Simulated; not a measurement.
A periodic model of liquid or glassy (it is in mid-quench) Ge$_{27}$Te$_{27}$: The frame is taken from the quench, at a set temperature of 833 K (mean kinetic temperature of the ramp that ends there 919 K), run with the CHGNet potential and a short-range wall. The volume is set by the preparation, not predicted. It is a model cell: composition and starting density were chosen by hand, and all elements were melted together. Levels lie close to the Fermi energy in this frame, and no moments were tried. The stretch lasted under a few ps.

```yaml
crystal:
  lattice:
    - [11.89868, 0.00000, 0.00000]
    - [0.00000, 11.89868, 0.00000]
    - [0.00000, 0.00000, 11.89868]
  atoms:
    - { symbol: Ge, position: [0.20724, 0.08766, 0.49301] }
    - { symbol: Ge, position: [0.04095, 0.44582, 0.63899] }
    - { symbol: Ge, position: [0.90382, 0.51171, 0.84268] }
    - { symbol: Ge, position: [0.65093, 0.46847, 0.21409] }
    - { symbol: Ge, position: [0.27498, 0.59895, 0.82316] }
    - { symbol: Ge, position: [0.64757, 0.83132, 0.08288] }
    - { symbol: Ge, position: [0.38038, 0.39488, 0.31115] }
    - { symbol: Ge, position: [0.27970, 0.55793, 0.60259] }
    - { symbol: Ge, position: [0.00450, 0.27325, 0.42584] }
    - { symbol: Ge, position: [0.46631, 0.60759, 0.88950] }
    - { symbol: Ge, position: [0.09556, 0.14588, 0.06256] }
    - { symbol: Ge, position: [0.75281, 0.82602, 0.69351] }
    - { symbol: Ge, position: [0.26498, 0.74963, 0.64284] }
    - { symbol: Ge, position: [0.50991, 0.44973, 0.04215] }
    - { symbol: Ge, position: [0.26096, 0.77620, 0.08513] }
    - { symbol: Ge, position: [0.02075, 0.76075, 0.11806] }
    - { symbol: Ge, position: [0.73890, 0.50033, 0.75936] }
    - { symbol: Ge, position: [0.46377, 0.09412, 0.00644] }
    - { symbol: Ge, position: [0.64343, 0.37091, 0.63456] }
    - { symbol: Ge, position: [0.97583, 0.87397, 0.40049] }
    - { symbol: Ge, position: [0.43615, 0.83034, 0.77363] }
    - { symbol: Ge, position: [0.95076, 0.55154, 0.46327] }
    - { symbol: Ge, position: [0.86313, 0.34759, 0.15202] }
    - { symbol: Ge, position: [0.85048, 0.90245, 0.10821] }
    - { symbol: Ge, position: [0.97488, 0.18638, 0.90630] }
    - { symbol: Ge, position: [0.35197, 0.89570, 0.41679] }
    - { symbol: Ge, position: [0.57015, 0.74527, 0.26206] }
    - { symbol: Te, position: [0.78878, 0.96076, 0.50298] }
    - { symbol: Te, position: [0.14380, 0.41821, 0.33097] }
    - { symbol: Te, position: [0.69215, 0.93189, 0.29425] }
    - { symbol: Te, position: [0.25300, 0.00089, 0.00924] }
    - { symbol: Te, position: [0.36249, 0.38637, 0.79555] }
    - { symbol: Te, position: [0.45684, 0.98087, 0.22360] }
    - { symbol: Te, position: [0.38159, 0.25332, 0.13010] }
    - { symbol: Te, position: [0.18359, 0.79449, 0.33600] }
    - { symbol: Te, position: [0.75208, 0.28711, 0.83840] }
    - { symbol: Te, position: [0.55032, 0.03689, 0.80165] }
    - { symbol: Te, position: [0.88748, 0.24307, 0.60779] }
    - { symbol: Te, position: [0.06384, 0.72824, 0.91728] }
    - { symbol: Te, position: [0.61537, 0.26819, 0.37438] }
    - { symbol: Te, position: [0.69708, 0.63046, 0.95022] }
    - { symbol: Te, position: [0.03942, 0.08446, 0.30943] }
    - { symbol: Te, position: [0.41899, 0.20814, 0.47496] }
    - { symbol: Te, position: [0.92856, 0.58859, 0.22590] }
    - { symbol: Te, position: [0.78079, 0.14036, 0.07789] }
    - { symbol: Te, position: [0.17511, 0.24057, 0.77318] }
    - { symbol: Te, position: [0.91192, 0.67538, 0.67375] }
    - { symbol: Te, position: [0.47405, 0.53355, 0.49718] }
    - { symbol: Te, position: [0.72094, 0.61789, 0.37415] }
    - { symbol: Te, position: [0.16285, 0.94630, 0.64443] }
    - { symbol: Te, position: [0.51036, 0.81286, 0.56758] }
    - { symbol: Te, position: [0.84763, 0.93303, 0.85660] }
    - { symbol: Te, position: [0.36416, 0.59896, 0.16657] }
    - { symbol: Te, position: [0.03854, 0.38687, 0.98195] }
```

The numbers are results of PBE-D3(BJ), scalar-relativistic without spin-orbit coupling, PAW (unnamed code default set, large-core Te) (plane waves to 420 eV), not measurements. Sampling: one k-point at (1/4, 1/4, 1/4); Fermi-Dirac width 0.1 eV; no spin polarisation. One k-point is coarse where levels lie close to the Fermi energy, as here: forces can move by some tenths of an eV/Å on a denser mesh.

Problem. What static pressure (without the ions' kinetic part) does the frame have on this sampling and cutoff?

Solution. 0.75 GPa

Problem. Which atoms bear the largest forces, and how large is the r.m.s. force component?

Solution. Ge3 (3.80 eV/Å along [0.94, 0.06, 0.34]), Ge17 (3.01 eV/Å along [-0.89, 0.20, -0.41]), Ge8 (1.88 eV/Å along [-0.25, -0.92, -0.29]), Ge25 (1.87 eV/Å along [-0.61, -0.23, -0.75]), Te28 (1.79 eV/Å along [0.21, 0.33, 0.92]), Ge13 (1.69 eV/Å along [0.27, 0.96, 0.03]), Ge11 (1.62 eV/Å along [0.47, 0.08, 0.88]), Te39 (1.56 eV/Å along [0.04, -0.34, -0.94]). The r.m.s. component is 0.71 eV/Å.
